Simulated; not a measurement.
Starting geometry of a relaxation of a model of amorphous Si33N44H4 on bcc W (110), as a machine-learned potential (CHGNet) left it. It is a model cell: composition and starting density were chosen by hand.

```yaml
crystal:
  lattice:
    - [9.55287, 0.00000, 0.00000]
    - [0.00000, 9.00653, 0.00000]
    - [0.00000, 0.00000, 19.75296]
  atoms:
    - { symbol: W, position: [0.17158, 0.00638, 0.00657] }
    - { symbol: W, position: [0.98655, 0.25753, 0.01516] }
    - { symbol: W, position: [0.14123, 0.53330, 0.01622] }
    - { symbol: W, position: [0.98550, 0.77830, 0.00915] }
    - { symbol: W, position: [0.48592, 0.02495, 0.01685] }
    - { symbol: W, position: [0.30430, 0.27384, 0.00988] }
    - { symbol: W, position: [0.47525, 0.52270, 0.00015] }
    - { symbol: W, position: [0.32366, 0.76454, 0.02420] }
    - { symbol: W, position: [0.79856, 0.01653, 0.01126] }
    - { symbol: W, position: [0.63616, 0.27802, 0.02508] }
    - { symbol: W, position: [0.82257, 0.51597, 0.01778] }
    - { symbol: W, position: [0.64779, 0.75588, 0.00678] }
    - { symbol: W, position: [0.98523, 0.00674, 0.12277] }
    - { symbol: W, position: [0.15056, 0.25719, 0.12682] }
    - { symbol: W, position: [0.98329, 0.51171, 0.12922] }
    - { symbol: W, position: [0.14648, 0.76129, 0.13125] }
    - { symbol: W, position: [0.31532, 0.00786, 0.13120] }
    - { symbol: W, position: [0.47683, 0.25984, 0.13210] }
    - { symbol: W, position: [0.31866, 0.51049, 0.12706] }
    - { symbol: W, position: [0.48937, 0.75974, 0.13113] }
    - { symbol: W, position: [0.65246, 0.00851, 0.13045] }
    - { symbol: W, position: [0.81829, 0.25814, 0.12959] }
    - { symbol: W, position: [0.64605, 0.51288, 0.12516] }
    - { symbol: W, position: [0.81725, 0.76135, 0.12492] }
    - { symbol: W, position: [0.14813, 0.99381, 0.24479] }
    - { symbol: W, position: [0.98790, 0.24617, 0.24099] }
    - { symbol: W, position: [0.15182, 0.50174, 0.24072] }
    - { symbol: W, position: [0.97886, 0.75127, 0.24795] }
    - { symbol: W, position: [0.48367, 0.99655, 0.24509] }
    - { symbol: W, position: [0.31463, 0.24992, 0.24143] }
    - { symbol: W, position: [0.48350, 0.50194, 0.24317] }
    - { symbol: W, position: [0.31802, 0.74761, 0.24785] }
    - { symbol: W, position: [0.82111, 0.99983, 0.24325] }
    - { symbol: W, position: [0.65287, 0.24906, 0.24445] }
    - { symbol: W, position: [0.81320, 0.50050, 0.24053] }
    - { symbol: W, position: [0.65260, 0.74950, 0.24639] }
    - { symbol: W, position: [0.98490, 0.97567, 0.36263] }
    - { symbol: W, position: [0.16004, 0.22991, 0.35522] }
    - { symbol: W, position: [0.97834, 0.49726, 0.34973] }
    - { symbol: W, position: [0.14958, 0.72669, 0.36503] }
    - { symbol: W, position: [0.31068, 0.97286, 0.36085] }
    - { symbol: W, position: [0.46649, 0.23892, 0.35674] }
    - { symbol: W, position: [0.30697, 0.48802, 0.35601] }
    - { symbol: W, position: [0.49471, 0.73421, 0.36458] }
    - { symbol: W, position: [0.65054, 0.00142, 0.35332] }
    - { symbol: W, position: [0.84486, 0.23863, 0.35692] }
    - { symbol: W, position: [0.65287, 0.48406, 0.35497] }
    - { symbol: W, position: [0.80599, 0.74804, 0.37178] }
    - { symbol: Si, position: [0.41001, 0.76630, 0.59719] }
    - { symbol: Si, position: [0.99993, 0.09322, 0.64083] }
    - { symbol: Si, position: [0.04891, 0.90772, 0.49932] }
    - { symbol: Si, position: [0.40283, 0.05203, 0.61526] }
    - { symbol: Si, position: [0.54082, 0.04862, 0.77068] }
    - { symbol: Si, position: [0.71095, 0.68281, 0.63008] }
    - { symbol: Si, position: [0.05104, 0.29144, 0.75403] }
    - { symbol: Si, position: [0.15681, 0.59095, 0.53726] }
    - { symbol: Si, position: [0.12834, 0.81489, 0.64540] }
    - { symbol: Si, position: [0.47734, 0.50424, 0.45213] }
    - { symbol: Si, position: [0.81716, 0.48439, 0.45436] }
    - { symbol: Si, position: [0.11569, 0.76411, 0.86577] }
    - { symbol: Si, position: [0.15939, 0.41714, 0.88810] }
    - { symbol: Si, position: [0.65203, 0.22329, 0.44282] }
    - { symbol: Si, position: [0.88486, 0.63902, 0.87628] }
    - { symbol: Si, position: [0.63715, 0.91692, 0.51421] }
    - { symbol: Si, position: [0.60425, 0.50768, 0.85639] }
    - { symbol: Si, position: [0.78207, 0.50288, 0.74103] }
    - { symbol: Si, position: [0.43712, 0.70536, 0.82846] }
    - { symbol: Si, position: [0.21090, 0.56416, 0.75016] }
    - { symbol: Si, position: [0.93075, 0.41687, 0.62667] }
    - { symbol: Si, position: [0.23299, 0.33145, 0.63361] }
    - { symbol: Si, position: [0.48833, 0.95480, 0.88847] }
    - { symbol: Si, position: [0.94596, 0.76819, 0.73204] }
    - { symbol: Si, position: [0.67447, 0.21050, 0.68517] }
    - { symbol: Si, position: [0.86740, 0.69633, 0.52703] }
    - { symbol: Si, position: [0.49332, 0.50984, 0.70057] }
    - { symbol: Si, position: [0.79697, 0.32200, 0.92852] }
    - { symbol: Si, position: [0.48118, 0.23218, 0.91725] }
    - { symbol: Si, position: [0.02628, 0.10045, 0.88887] }
    - { symbol: Si, position: [0.85828, 0.16789, 0.53474] }
    - { symbol: Si, position: [0.07577, 0.37076, 0.45286] }
    - { symbol: Si, position: [0.31624, 0.29000, 0.48302] }
    - { symbol: N, position: [0.35178, 0.91930, 0.94677] }
    - { symbol: N, position: [0.06632, 0.75548, 0.56154] }
    - { symbol: N, position: [0.62263, 0.84707, 0.43223] }
    - { symbol: N, position: [0.52461, 0.64407, 0.90613] }
    - { symbol: N, position: [0.15479, 0.41374, 0.79961] }
    - { symbol: N, position: [0.12297, 0.21032, 0.68001] }
    - { symbol: N, position: [0.99390, 0.92462, 0.68094] }
    - { symbol: N, position: [0.90806, 0.82209, 0.45878] }
    - { symbol: N, position: [0.29381, 0.88807, 0.64056] }
    - { symbol: N, position: [0.31956, 0.45810, 0.68967] }
    - { symbol: N, position: [0.00695, 0.14042, 0.80332] }
    - { symbol: N, position: [0.92854, 0.41010, 0.71549] }
    - { symbol: N, position: [0.91284, 0.32294, 0.49199] }
    - { symbol: N, position: [0.25842, 0.69917, 0.81636] }
    - { symbol: N, position: [0.29424, 0.46412, 0.94362] }
    - { symbol: N, position: [0.74213, 0.80838, 0.56714] }
    - { symbol: N, position: [0.32943, 0.21525, 0.57996] }
    - { symbol: N, position: [0.48302, 0.92304, 0.56010] }
    - { symbol: N, position: [0.84263, 0.21657, 0.62483] }
    - { symbol: N, position: [0.13279, 0.23851, 0.92398] }
    - { symbol: N, position: [0.77727, 0.52635, 0.82792] }
    - { symbol: N, position: [0.07990, 0.92073, 0.91549] }
    - { symbol: N, position: [0.82970, 0.55393, 0.59145] }
    - { symbol: N, position: [0.69919, 0.09960, 0.51255] }
    - { symbol: N, position: [0.51561, 0.86892, 0.80558] }
    - { symbol: N, position: [0.00501, 0.05750, 0.55242] }
    - { symbol: N, position: [0.32205, 0.14456, 0.42566] }
    - { symbol: N, position: [0.95874, 0.77072, 0.81861] }
    - { symbol: N, position: [0.63442, 0.93770, 0.94311] }
    - { symbol: N, position: [0.53000, 0.65637, 0.64248] }
    - { symbol: N, position: [0.51161, 0.10524, 0.68341] }
    - { symbol: N, position: [0.86611, 0.13947, 0.92652] }
    - { symbol: N, position: [0.05797, 0.58902, 0.90742] }
    - { symbol: N, position: [0.45399, 0.12285, 0.84307] }
    - { symbol: N, position: [0.78565, 0.68978, 0.71097] }
    - { symbol: N, position: [0.12215, 0.56739, 0.45171] }
    - { symbol: N, position: [0.64170, 0.41470, 0.47653] }
    - { symbol: N, position: [0.49861, 0.55263, 0.78602] }
    - { symbol: N, position: [0.09867, 0.67304, 0.70201] }
    - { symbol: N, position: [0.62426, 0.33734, 0.89324] }
    - { symbol: N, position: [0.16229, 0.90315, 0.43263] }
    - { symbol: N, position: [0.64523, 0.39979, 0.69756] }
    - { symbol: N, position: [0.71099, 0.11111, 0.75743] }
    - { symbol: N, position: [0.10439, 0.44428, 0.59262] }
    - { symbol: H, position: [0.77938, 0.14233, 0.79439] }
    - { symbol: H, position: [0.31931, 0.65608, 0.55715] }
    - { symbol: H, position: [0.98754, 0.04808, 0.77460] }
    - { symbol: H, position: [0.81004, 0.68241, 0.94048] }
```

Calculation: PBE, scalar-relativistic without spin-orbit coupling (plane waves to 420 eV, PAW). Sampling: a 2×2×1 Γ-centred mesh; Fermi-Dirac width 0.1 eV; no spin polarisation. The cell may change along c alone.

Neighbours within W-W 3.04 Å, W-Si 2.74 Å, W-N 2.56 Å, W-H 2.12 Å, Si-Si 2.60 Å, Si-N 2.18 Å, Si-H 1.70 Å, N-N 1.70 Å, N-H 1.22 Å, H-H 0.90 Å count as bonded. Two cations that share two anions don't count as bonded, nor two that share one unless they lie closer than W-W 2.95 Å, W-Si 2.66 Å, Si-Si 2.38 Å.

### Question
What does the relaxation do?

### Answer
The energy falls by 43 meV/atom in 29 steps, and the largest force component goes from 1.57 to 0.027 eV/Å. Self-consistency was reached. The volume changes by -1.9 %, to 1667.3 Å³ (the energy change holds a step of up to some meV/atom where a fresh plane-wave basis is taken at the new cell). Stress components of up to 4.5 GPa stay. Mean coordination at one set of cut-offs (metal atoms count anions alone where O, N, F or Cl are present; crystal and film together): W 0.67 to 0.69, Si 4.18 to 4.03, N 3.36 to 3.39, H 1.00 to 1.50.

### Question
How do the atoms move (Å, apart from the cell's own change and a common shift)?

### Answer

```csv
atom,dx,dy,dz
N96,0.58,-0.64,-0.57
H127,0.20,-0.06,0.78
N94,0.03,0.21,0.72
N83,0.72,0.20,-0.05
N100,-0.07,-0.64,0.27
Si56,0.61,0.17,-0.15
Si63,0.30,-0.56,0.10
Si69,0.39,0.32,-0.40
N114,0.31,-0.56,-0.03
N104,0.42,0.47,-0.09
N109,0.30,-0.51,0.13
N102,0.29,-0.48,-0.07
Si60,0.27,-0.35,0.32
H129,-0.15,0.32,0.38
N90,0.28,0.07,0.41
N125,0.44,0.19,-0.13
Si74,-0.34,0.13,-0.32
Si61,0.28,-0.36,-0.14
Si49,0.26,0.09,0.36
N93,0.21,-0.06,-0.37
W46,-0.40,0.12,-0.09
Si72,0.31,-0.21,0.12
Si58,-0.31,0.02,0.24
H128,0.31,-0.14,-0.17
H126,-0.02,-0.28,0.24
N95,0.22,-0.27,0.11
Si57,0.34,-0.05,0.07
N111,0.32,0.01,0.11
Si54,0.30,0.15,0.06
N119,0.34,-0.03,0.00
N88,0.26,-0.17,0.10
Si66,0.24,-0.15,-0.16
N120,0.28,-0.12,0.01
W38,-0.25,0.16,-0.03
N117,0.27,0.04,-0.13
W37,-0.22,0.20,0.03
N116,0.26,-0.10,0.09
W47,-0.24,0.15,-0.02
Si79,-0.04,-0.05,0.28
Si75,0.27,-0.09,-0.01
Si77,-0.16,0.06,-0.22
N91,0.26,-0.08,0.02
W44,-0.21,0.17,-0.02
W8,-0.22,-0.01,-0.16
Si65,0.26,-0.06,0.02
N86,0.09,-0.22,-0.14
Si68,0.22,-0.14,0.05
N123,0.22,-0.12,-0.09
Si73,0.17,-0.18,0.10
N118,-0.17,0.20,0.05
W40,-0.16,0.15,-0.15
N85,0.25,-0.04,0.04
W5,-0.23,0.12,-0.04
Si62,-0.13,0.16,0.14
Si55,0.10,-0.11,-0.20
W43,-0.16,0.19,0.00
N108,-0.21,0.13,-0.06
W12,-0.24,0.08,0.02
W9,-0.21,0.08,-0.11
N82,-0.22,0.06,-0.09
W20,-0.21,0.05,-0.11
W11,-0.10,0.12,-0.19
N89,0.02,0.24,0.01
N103,-0.20,-0.12,0.02
N110,-0.21,0.10,0.01
N87,0.13,-0.09,-0.18
Si67,0.21,-0.10,0.04
W34,-0.18,0.12,-0.08
N122,-0.11,0.15,-0.14
W26,-0.20,0.11,-0.03
Si81,-0.13,-0.10,0.16
N101,-0.03,-0.23,0.02
N124,-0.04,-0.07,0.21
W32,-0.19,0.08,-0.08
N105,-0.09,0.18,0.10
W36,-0.20,0.08,-0.02
W15,-0.20,0.06,-0.07
Si78,-0.08,-0.16,-0.12
Si59,-0.12,-0.17,0.05
Si80,-0.03,0.09,0.19
W27,-0.20,0.07,-0.03
W13,-0.20,0.09,0.01
W7,-0.20,0.07,-0.01
N92,0.09,-0.12,-0.15
Si71,-0.20,0.06,-0.04
W1,-0.15,0.12,-0.07
W22,-0.19,0.06,-0.05
Si50,0.04,-0.20,0.03
W4,-0.19,0.09,-0.01
W19,-0.20,0.04,0.00
W31,-0.18,0.08,-0.04
W21,-0.19,0.05,-0.05
W16,-0.16,0.08,-0.10
W29,-0.16,0.11,-0.04
W41,-0.13,0.15,-0.04
W24,-0.19,0.06,0.01
W45,-0.17,0.11,-0.02
W33,-0.19,0.05,0.01
W10,-0.10,0.13,-0.10
W35,-0.15,0.11,0.03
W25,-0.16,0.10,0.01
W14,-0.18,0.04,-0.01
Si64,-0.08,0.17,0.03
W42,-0.13,0.13,0.04
N115,-0.15,0.00,-0.10
W17,-0.17,0.06,-0.04
W18,-0.14,0.07,-0.07
W30,-0.16,0.08,0.01
Si70,0.17,0.01,-0.03
Si76,-0.01,-0.05,-0.17
W28,-0.15,0.06,-0.05
W39,-0.13,0.01,0.11
N97,-0.07,0.15,-0.03
W23,-0.15,0.06,0.01
W3,-0.15,0.04,-0.04
N113,-0.05,-0.02,-0.15
W2,-0.13,0.05,-0.06
Si51,0.13,-0.03,0.06
N98,0.13,-0.02,-0.05
W6,-0.09,0.10,0.05
W48,-0.11,0.01,0.05
N84,-0.04,0.12,-0.01
N121,-0.01,-0.12,0.01
N112,0.12,-0.01,0.00
N99,-0.09,-0.01,-0.01
Si52,0.04,0.00,0.08
N106,-0.06,0.00,0.07
Si53,-0.04,-0.06,0.00
N107,0.04,-0.04,0.00
```
